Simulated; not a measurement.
A structure of (MgSe)6/(LaN)6 rock salt (001) superlattice on MgSe off equilibrium:

```xyz
24
Lattice="3.8945 0.0000 0.0000 0.0000 3.8945 0.0000 0.0000 0.0000 32.0759" Properties=species:S:1:pos:R:3 pbc="T T T"
Mg     0.0000     0.0000     0.0000
Se     1.9473     1.9473     0.0000
Mg     1.9473     1.9473     2.7537
Se     0.0000     0.0000     2.7537
Mg     0.0000     0.0000     5.5074
Se     1.9473     1.9473     5.5074
Mg     1.9473     1.9473     8.2611
Se     0.0000     0.0000     8.2611
Mg     0.0000     0.0000    11.0148
Se     1.9473     1.9473    11.0148
Mg     1.9473     1.9473    13.7685
Se     0.0000     0.0000    13.7685
La     0.0000     0.0000    16.4415
N      1.9473     1.9473    16.4415
La     1.9473     1.9473    19.0338
N      0.0000     0.0000    19.0338
La     0.0000     0.0000    21.6261
N      1.9473     1.9473    21.6261
La     1.9473     1.9473    24.2183
N      0.0000     0.0000    24.2183
La     0.0000     0.0000    26.8106
N      1.9473     1.9473    26.8106
La     1.9473     1.9473    29.4029
N      0.0000     0.0000    29.4029
```

Calculation: PBE (plane waves to 420 eV, PAW). Spin–orbit coupling is left out. Its k-point mesh 8×8×1, Fermi–Dirac width 0.01 eV.

### Question
What forces act on the atoms (eV/Å, in the order given), and what is the pressure?

### Answer
```json
[
 {"atom": "Mg1", "Fx": "0.000", "Fy": "0.000", "Fz": "-0.909"},
 {"atom": "Se2", "Fx": "0.000", "Fy": "0.000", "Fz": "2.964"},
 {"atom": "Mg3", "Fx": "0.000", "Fy": "0.000", "Fz": "-0.050"},
 {"atom": "Se4", "Fx": "0.000", "Fy": "0.000", "Fz": "-0.052"},
 {"atom": "Mg5", "Fx": "0.000", "Fy": "0.000", "Fz": "0.008"},
 {"atom": "Se6", "Fx": "0.000", "Fy": "0.000", "Fz": "0.003"},
 {"atom": "Mg7", "Fx": "0.000", "Fy": "0.000", "Fz": "-0.008"},
 {"atom": "Se8", "Fx": "0.000", "Fy": "0.000", "Fz": "-0.003"},
 {"atom": "Mg9", "Fx": "0.000", "Fy": "0.000", "Fz": "0.050"},
 {"atom": "Se10", "Fx": "0.000", "Fy": "0.000", "Fz": "0.052"},
 {"atom": "Mg11", "Fx": "0.000", "Fy": "0.000", "Fz": "0.909"},
 {"atom": "Se12", "Fx": "0.000", "Fy": "0.000", "Fz": "-2.964"},
 {"atom": "La13", "Fx": "0.000", "Fy": "0.000", "Fz": "2.252"},
 {"atom": "N14", "Fx": "0.000", "Fy": "0.000", "Fz": "0.127"},
 {"atom": "La15", "Fx": "0.000", "Fy": "0.000", "Fz": "-0.268"},
 {"atom": "N16", "Fx": "0.000", "Fy": "0.000", "Fz": "-0.044"},
 {"atom": "La17", "Fx": "0.000", "Fy": "0.000", "Fz": "-0.018"},
 {"atom": "N18", "Fx": "0.000", "Fy": "0.000", "Fz": "-0.013"},
 {"atom": "La19", "Fx": "0.000", "Fy": "0.000", "Fz": "0.018"},
 {"atom": "N20", "Fx": "0.000", "Fy": "0.000", "Fz": "0.013"},
 {"atom": "La21", "Fx": "0.000", "Fy": "0.000", "Fz": "0.268"},
 {"atom": "N22", "Fx": "0.000", "Fy": "0.000", "Fz": "0.044"},
 {"atom": "La23", "Fx": "0.000", "Fy": "0.000", "Fz": "-2.252"},
 {"atom": "N24", "Fx": "0.000", "Fy": "0.000", "Fz": "-0.127"}
]
```

Pressure: -1.64 GPa.
